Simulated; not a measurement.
Worked example: zone-centre phonon calculation of TaRu (Pm-3m, 2 atoms in the cell).

Method: LDA (PW92), default PAW files made with PBE (plane waves).

```
TaRu
1.0
    3.17884     0.00000     0.00000
    0.00000     3.17884     0.00000
    0.00000     0.00000     3.17884
Ta Ru
1 1
Cartesian
  1.58942   1.58942   1.58942
  0.00000   0.00000   0.00000
```

Reference input (self-consistent single point, DFT, PBEsol, plane waves, default PAW files made with PBE): basis.ecutwfc = 420 eV; kpoints.mp_grid.grid = 10 10 10; hamiltonian.xc = pbesol; hamiltonian.pseudopotentials = {kind: paw} (the program's default PAW files); scf.occupations.method = methfessel_paxton; scf.occupations.width = 0.1 eV. This run's input differs from it in these lines:

Input:
```diff
@@ -12,5 +12,5 @@
 kpoints:
-  mp_grid: { grid: [10, 10, 10] }
+  mp_grid: { grid: [6, 6, 6] }
 hamiltonian:
-  xc: pbesol
+  xc: lda
   pseudopotentials: { kind: paw }
@@ -18,6 +18,4 @@
   occupations: { method: methfessel_paxton, width: 0.1 eV }
-output:
-  forces: true
-  eigenvalues: true
-  stress: true
+phonons:
+  method: dfpt
```

Output, abridged:

```
SCF iter   1: F=—  HF=-15441.322270 eV  |F-HF|=—  |Δ(HF+E_count)|=         —  Δρ=1.69e-2  dr2=1.51e-1  ethr=1.77e-3  ⟨swp⟩=5.1  Hψ=3202  notcnv=0
all-band conjugate gradients solve this SCF's bands
preconditioner: auto → none
SCF iter   2: F=—  HF=-15441.316765 eV  |F-HF|=—  |Δ(HF+E_count)|=   5.51e-3  S|Δr|=    0.00e0  Δρ=1.19e-2  dr2=8.43e-2  ethr=5.22e-4  ⟨swp⟩=1.0  Hψ=1080  notcnv=0
   [... lines left out ...]
SCF iter   7: F=—  HF=-15441.309193 eV  |F-HF|=—  |Δ(HF+E_count)|=   2.87e-6  S|Δr|=    0.00e0  Δρ=1.13e-5  dr2=2.20e-8  ethr=6.69e-9  ⟨swp⟩=2.2  Hψ=993  notcnv=0  defer=2
SCF iter   8: F=—  HF=-15441.309193 eV  |F-HF|=—  |Δ(HF+E_count)|=   6.92e-9  S|Δr|=    0.00e0  Δρ=1.37e-6  dr2=2.20e-10  ethr=7.58e-11  ⟨swp⟩=2.1  Hψ=1290  notcnv=0  defer=2
SCF iter   9: F=-15441.309193 eV  HF=-15441.309193 eV  |F-HF|=9.09e-12  |Δ(HF+E_count)|=  8.19e-11  S|Δr|=    0.00e0  Δρ=9.45e-8  dr2=1.89e-12  ethr=1.00e-12  ⟨swp⟩=4.8  Hψ=3844  notcnv=0
SCF 1 converged in 9 iterations: F = -15441.309193 eV  dr2 = 1.89e-12
DFPT response loops at Γ: preconditioner auto → Kerker (q_TF=auto, 2.682 Å⁻¹) (partly filled bands, converged f_vac=0.000) …
Stability not checked (fill_not_monotonic)
Free energy (F): -15441.309193 eV
Internal energy: -15441.306290 eV  (E = F + TS)
E sigma→0 (E₀):  -15441.308467 eV
Entropy (-TS):   -0.002903 eV (-1.452 meV/atom)
Fermi energy:    20.862653 eV
   [... lines left out ...]
  ASR residual: 1.322e-4 → 0.000e0 eV/Å²; symmetrization residual: 5.059e-5 eV/Å²
  ASR residual per site (eV/Å²): 8.62e-5 1.32e-4
  Γ frequencies (cm⁻¹): 0.00 0.00 0.00 135.09 135.09 135.09
  non-analytic LO–TO correction: not included (Born effective charges unavailable; polar crystals: no LO–TO splitting at Γ)
```

The run converged in 9 iterations. 

Summary of the result:
- Free energy E − TS (on the zero of these files) = -15441.3092 eV
- Fermi level (on the code's own zero) = 20.86 eV
- Zone-centre frequencies (cm⁻¹; negative means imaginary) = 0, 0, 0, 135, 135, 135

The starting cell comes from a database of computed structures (which also holds hypothetical and non-ambient phases and stackings), without a prior relaxation at this level. Spin polarisation is off.
